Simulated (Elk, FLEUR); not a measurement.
**Gd (P6_3/mmc, 4 atoms in the cell) computed with different codes at matched settings**

Self-consistent single point.

```
CELL_PARAMETERS angstrom
      3.64639     0.00000     0.00000
     -1.82319     3.15786     0.00000
      0.00000     0.00000    11.73228
ATOMIC_POSITIONS crystal
  Gd 0.00000 0.00000 0.00000
  Gd 0.00000 0.00000 0.50000
  Gd 0.33333 0.66667 0.25000
  Gd 0.66667 0.33333 0.75000
```
Moments meant for the start (each program seeds them in its own way; μB, in the order of the atoms Gd Gd Gd Gd): 7.0 7.0 7.0 7.0.

All programs got the same cell, k-point mesh and kind of occupations, and the same starting moments (in Elk's words: spinpol = true; swidth = 0.00367493 Ha); potentials, basis and cutoffs are each program's usual ones.

| code | model | size of the net moment (μB/atom) | cutoff |
|---|---|---|---|
| Elk | PBE, all-electron FP-LAPW, Elk's shipped species files, APW+lo basis with extra local orbitals | 7.47 | rgkmax 7.5 |
| FLEUR | PBE, all-electron FLAPW (FLEUR), scalar-relativistic valence | 7.43 | Kmax 3.8 1/bohr |

The spread over the programs that give each value: size of the net moment within 0.04 μB/atom.

The starting cell was generated: these elements placed on a structure prototype, without a prior relaxation; it need not be a known phase or ordering of this composition. Its lattice was rescaled by a random factor within 2.5 % of one. On Elk's run: Spin-orbit coupling is off. The magnetic order is the one reached from the typed start; others were not searched systematically. With U or open f shells several self-consistent states can exist. The f electrons are in the valence without U or exact exchange, which can misplace them near the Fermi level. Spin-orbit terms, which matter for f shells, are left out. Values depend on the basis (sphere radii, cutoffs, local orbitals), which need not be converged.

Task: Why do the programs differ, and what cannot be compared?

Result: Differences of this kind can come from the potentials, where these differ, and from what each basis and cutoff leave unconverged. The zero of total energies and Fermi levels follows the potentials and each program's conventions, so they are not compared here. Elk and FLEUR treat all electrons, but the usual bases taken here (sphere radii, linearisation, local orbitals, empty states) were not tested for convergence, so the values are no reference for the others. Site moments depend on each program's spheres or projections; the total moment of the cell does not.

Left out of this page: unnamed code (with a known weakness of the program); Quantum ESPRESSO and GPAW (stopped by limits of time or memory).
